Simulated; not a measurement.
## BiOF, response to strain

Start from BiOF (space group P4/nmm, No. 129; a = 3.970 Å, c = 5.744 Å). Axes: x, y, z lie along a, b, c of the conventional cell.

Strains are applied to the cell and any free atomic positions relax; under biaxial strain the out-of-plane vector relaxes too.

All numbers come from PBEsol, PAW, 420 eV (spin-orbit coupling left out).

```json
[
 {"case": "base", "smallest direct gap": "3.00 eV", "gap character": "indirect, Z–R (90 % along) → Z", "electron mass": "1.1 mₑ along k, 0.35 mₑ across (at Z)"},
 {"case": "biaxial strain −4.74 %, plane normal [001], relaxed out of plane", "smallest direct gap": "3.11 eV", "gap character": "indirect, Γ–X (50 % along) → M–Γ (33 % along)", "electron mass": "0.90 mₑ along k, 0.36 mₑ across (off the special points)"},
 {"case": "biaxial strain −1.74 %, plane normal [001], relaxed out of plane", "smallest direct gap": "3.22 eV", "gap character": "indirect, Z–R (90 % along) → Z", "electron mass": "1.0 mₑ along k, 0.35 mₑ across (at Z)"},
 {"case": "biaxial strain +2.68 %, plane normal [001], relaxed out of plane", "smallest direct gap": "2.71 eV", "gap character": "indirect, Z–R (90 % along) → Z", "electron mass": "1.2 mₑ along k, 0.35 mₑ across (at Z)"},
 {"case": "uniaxial strain ε_zz = +0.80 %", "smallest direct gap": "3.04 eV", "gap character": "indirect, Z–R (90 % along) → Z", "electron mass": "1.1 mₑ along k, 0.35 mₑ across (at Z)"}
]
```

With Bi present, leaving out spin-orbit coupling can change the band edges. Effective masses come from finite differences of ±0.01 Å⁻¹. Along k means along the line from Γ to the band edge. Stability against distortions was not tested. The base started in Pmn2_1 and relaxed to P4/nmm at this level.
